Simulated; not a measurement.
# A computed series for CsSnBr3: response to strain

The reference is CsSnBr₃ in the cubic perovskite structure (space group Pm-3m, No. 221; a = 5.764 Å). Axes: x, y, z lie along the cube axes.

Strains are applied to the cell and any free atomic positions relax; under biaxial strain the out-of-plane vector relaxes too.

Calculations: DFT with PBEsol, PAW potentials and a 420 eV plane-wave cutoff, without spin-orbit coupling, earlier PAW set.

Notes on the quantities. pressure: mean of the normal stresses, compression positive.

| case | band gap | pressure | volume per atom |
|---|---|---|---|
| base | 0.22 eV | 0.0 kbar | 38.31 Å³ |
| biaxial strain +4.27 %, plane normal [001], relaxed out of plane | (withheld) | (withheld) | (withheld) |
| uniaxial strain ε_zz = −4.13 % | zero | 1.1 GPa | 36.73 Å³ |
| tensor shear ε_yz = +1.99 % | 0.16 eV | 0.0 kbar | 38.29 Å³ |

Task: Complete the table.

Result: 
- biaxial strain +4.27 %, plane normal [001], relaxed out of plane, band gap: 0.46 eV
- biaxial strain +4.27 %, plane normal [001], relaxed out of plane, pressure: -12.6 kbar
- biaxial strain +4.27 %, plane normal [001], relaxed out of plane, volume per atom: 41.21 Å³

The mesh was chosen for an insulator and is coarse for the gapless case. Whether these cells are dynamically stable was not tested. The final runs are not spin-polarised. Many cubic perovskites are stable only at high temperature; tilts and polar distortions were not tested. A zero or small gap of CsSnBr3 can be the functional's error rather than a property of the material.
